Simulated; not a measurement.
**ZrH2 (I4/mmm, No. 139)**

Computed with r²SCAN (plane waves, PAW).

Settings: plane-wave cutoff 500 eV, 16×16×16 k mesh, Fermi–Dirac smearing 0.05 eV, scalar-relativistic PAW data made under PBE.

Cell: relaxed at this level.

| Property | Value |
|---|---|
| equilibrium volume per atom | 9.16 Å³/atom |
| lattice constant a | 3.521 Å |
| lattice parameter c | 4.432 Å |
| band gap | zero (no gap) |

Note: the relaxation could not lower the start's symmetry, so the cell can be a saddle point above a distorted one.

Spin–orbit coupling is not included.

Static lattice: no zero-point or thermal effects.

It cost about 40 core-seconds (a rough figure) of CPU time.

The program is a first-principles code.
